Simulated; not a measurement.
A bare bcc Li wire along the cubic [001] axis, 15 atoms a period, relaxed period 3.237 Å. At each strain the atoms keep their unstrained positions across the axis.

| strain | energy (meV a period) | axial force (nN) |
|---|---|---|
| -0.015 | +6.1 | -0.43 |
| +0.015 | +6.7 | +0.42 |

Computed with PBE (plane waves to 420 eV, PAW). Mesh 1×1×14. No spin polarisation. Periodic along z alone, in a cell 16 Å by 18 Å across, vacuum included. An idealised model, cut from the bulk lattice. The wire doesn't narrow when stretched or widen when compressed, which makes it stiffer than one with relaxed atoms. Buckling under compression is shut out by symmetry and the short period. Energies are free energies at a Fermi–Dirac width of 0.05 eV, from the unstrained cell.

Largest distance between nuclei across the axis 11.5 Å.

Task: Work out the axial stiffness dF/dε at fixed lateral positions in two ways, and what it means for a modulus.

Result: From the forces: (+0.42 − (-0.43))/0.030 = 28.3 nN. From the energies: (E₊ + E₋)/(ε² c) = 0.0128 eV/(0.015² × 3.237 Å) = 17.57 eV/Å = 28.2 nN. The two agree to within 1 %. A modulus needs an area, which is a convention at this size: a disc as wide as the nuclei (11.5 Å) gives 27 GPa, one 2.5 Å wider 18 GPa. With the lateral positions held, neither is a Young's modulus.
